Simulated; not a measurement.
# Point defect Se_S in monolayer 1T SnS2

Computed with PBE, PAW (plane waves to 420 eV). Set-up: 48-site cell; 3×3×1 Γ-centred k-points; start: the S site; no spin–orbit coupling; not converged in cell size.

Neighbours after relaxation, in Å: of the Se atom: Sn 2.71, Sn 2.71, Sn 2.72.

Formation energies E_f are those of the neutral cell. Chemical conditions: Sn-richest allowed (Δμ(S) = -0.24 eV, Δμ(Se) = -0.19 eV, bounded by orthorhombic SnS, orthorhombic SnSe; only phases computed here count, gases as isolated molecules at 0 K). Reference phases: S: S8 molecule in a box, Se: trigonal Se.

| charge | moment (μB) | point group | largest move off a lattice site (Å) | E_f, Sn-richest allowed (eV) |
|---|---|---|---|---|
| 0 | not spin-polarised | C3v | 0.21 | 0.05 |

Point groups are those of the whole cell at tolerances of 0.03 and 0.1 Å ("near" where only the looser one holds); none is given for unsettled states.

All states together cost roughly 50 core-minutes.
